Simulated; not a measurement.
# In3Co, pressure series

Take In$_{3}$Co (space group P4_2/mnm, No. 136; non-magnetic) as the base.

```yaml
crystal:
  lattice:
    - [6.76581, 0.00000, 0.00000]
    - [0.00000, 6.76581, 0.00000]
    - [0.00000, 0.00000, 7.01030]
  atoms:
    - { symbol: In, position: [0.50000, 0.00000, 0.00000] }
    - { symbol: In, position: [0.50000, 0.00000, 0.50000] }
    - { symbol: In, position: [0.00000, 0.50000, 0.50000] }
    - { symbol: In, position: [0.00000, 0.50000, 0.00000] }
    - { symbol: In, position: [0.65449, 0.65449, 0.25612] }
    - { symbol: In, position: [0.34551, 0.34551, 0.74388] }
    - { symbol: In, position: [0.84551, 0.15449, 0.75612] }
    - { symbol: In, position: [0.15449, 0.84551, 0.24388] }
    - { symbol: In, position: [0.34551, 0.34551, 0.25612] }
    - { symbol: In, position: [0.65449, 0.65449, 0.74388] }
    - { symbol: In, position: [0.15449, 0.84551, 0.75612] }
    - { symbol: In, position: [0.84551, 0.15449, 0.24388] }
    - { symbol: Co, position: [0.84973, 0.84973, 0.00000] }
    - { symbol: Co, position: [0.15027, 0.15027, 0.00000] }
    - { symbol: Co, position: [0.65027, 0.34973, 0.50000] }
    - { symbol: Co, position: [0.34973, 0.65027, 0.50000] }
```

Cell and atoms are relaxed at each pressure.

Calculations: PBEsol (plane waves to 420 eV, PAW, scalar-relativistic without spin-orbit coupling).

Notes on the quantities. enthalpy: H = E + PV relative to the base's energy.

| case | volume per atom | enthalpy |
|---|---|---|
| base | 20.06 Å³ | – |
| pressure −2 GPa | 20.56 Å³ | -0.25 eV/atom |
| pressure −1 GPa | 20.30 Å³ | -0.13 eV/atom |
| pressure 0.3 GPa | 19.99 Å³ | +0.04 eV/atom |
| pressure 0.7 GPa | 19.90 Å³ | +0.09 eV/atom |
| pressure 1.5 GPa | 19.72 Å³ | +0.19 eV/atom |
| pressure 3 GPa | 19.42 Å³ | +0.37 eV/atom |
| pressure 5 GPa | 19.05 Å³ | +0.61 eV/atom |
| pressure 7.5 GPa | 18.65 Å³ | +0.90 eV/atom |
| pressure 10 GPa | 18.28 Å³ | +1.19 eV/atom |

Load acts through the strain it causes; cell and atoms are relaxed under it. Whether these cells are dynamically stable was not tested. Competing high-pressure phases were not computed. Seeded moments were not kept for the base. All final runs are without spin polarisation.

The program is an electronic-structure code.
